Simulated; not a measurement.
This concerns the energy of the reaction as written. Reaction: 4 Se (P3₁21) + 2 Pt (fcc) → cell A. Negative: the products are lower in energy.

Cell A: a sheet of composition Pt2Se4, 6 atoms, rectangular cell of 5.67 × 5.86 Å (33.2 Å²), symmetry P2₁/c within 0.02 Å, 1.5 Å thick under 16 Å of vacuum, in-plane vectors relaxed; planes from bottom to top: Se2 | Pt2 | Se2; a model cell; spin state with PBE: run without spin, k-point mesh 6×6×1.
```yaml
crystal:
  lattice:
    - [5.67094, 0.00000, 0.00000]
    - [0.00000, 5.86206, 0.00000]
    - [0.00000, 0.00000, 17.45579]
  atoms:
    - { symbol: Pt, position: [0.50000, 0.00000, 0.50000] }
    - { symbol: Pt, position: [0.00000, 0.50000, 0.50000] }
    - { symbol: Se, position: [0.88998, 0.87915, 0.54417] }
    - { symbol: Se, position: [0.11002, 0.12085, 0.45583] }
    - { symbol: Se, position: [0.38998, 0.62085, 0.45583] }
    - { symbol: Se, position: [0.61002, 0.37915, 0.54417] }
```

Reference: Se (P3₁21), 3 atoms in the cell, k-point mesh 12×12×8 on the run's own vectors. Conventional cell: a = 4.066 Å, b = 4.066 Å, c = 5.131 Å, α = 90.00°, β = 90.00°, γ = 120.00°.

Reference: Pt (fcc, Fm-3m), 1 atom in the cell, k-point mesh 26×26×26 on the run's own vectors. Conventional cell: a = b = c = 3.930 Å, α = β = γ = 90.00°.

All numbers come from an electronic-structure code, plane waves with PAW, the program's default PAW set, cutoff 420 eV, 500 eV for r2SCAN. The structures are at rest with PBE+D3(BJ); other levels are single points on them. HSE06 runs on coarser k-point meshes, mended by the PBE difference between the two meshes. Some cells are metallic or hold partly filled levels, where a hybrid on a coarse mesh is less sure. Neutral cells; Fermi-Dirac smearing of at most 0.10 eV in the solids, energies taken to zero width. The lattices are those relaxed with PBE+D3(BJ), so at other levels the solids can be strained, which adds to the spread. A dispersion term (D3(BJ), or D4 for r2SCAN) was computed beside these levels and is taken off wherever the name lacks it. Nuclei at rest; no vibrational terms. The structures are the rest points that the relaxations reached, not proven lowest. Spin-orbit coupling is left out. Cell A has symmetry P2₁/c within 0.02 Å and got no random move, so less symmetric positions, which may lie lower, weren't tried.

### Question
Estimate the value that r2SCAN returns for this input.

### Answer
-1.96 eV, for 4 Se (P3₁21) + 2 Pt (fcc) → cell A.

### Question
What do the other levels give, and how wide is the spread?

### Answer
| Level | value (eV) | less r2SCAN |
|---|---|---|
| PBE | -1.87 | 0.09 |
| PBE+D3(BJ) | -0.26 | 1.70 |
| r2SCAN+D4 | -1.34 | 0.62 |
| HSE06 | -2.86 | -0.90 |

The levels shown span 2.60 eV, from HSE06 (-2.86) to PBE+D3(BJ) (-0.26).
